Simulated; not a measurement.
Consider P in the black-P type structure (space group Cmce, No. 64; a = 3.302 Å, b = 10.691 Å, c = 4.467 Å; layered, stacked along the Cartesian y axis).

Level of theory: r2SCAN+rVV10, PAW, cutoff 500 eV, no spin-orbit coupling.

One change was made to it. Results:

| quantity | base | after |
|---|---|---|
| density | 2.61 g/cm³ | 6.33 g/cm³ |
| shortest interatomic distance | 2.213 Å | 2.860 Å |
| band gap | zero | zero |

Question: Name the change that was made.
(A) P → As
(B) P → Pt
(C) P → Sb

Answer: C, P → Sb. For comparison, the density in the other runs: P → Pt gives 20.56 g/cm³; P → As gives 5.29 g/cm³.

Spin-orbit coupling, missing from the scalar runs, can matter with Sb. Stability against distortions was not tested. As relaxed here, Sb and Pt are hypothetical phases, not in the database extracts checked. All final runs are without spin polarisation. Pt (to Fmmm) changed shape or symmetry markedly on relaxing and may have left the parent's structure type. Gaps under 0.05 eV, about the width of the smearing, are given as zero. This is not the structure that As has at room temperature and ambient pressure. The zero or small gap of P can change with the level of theory.
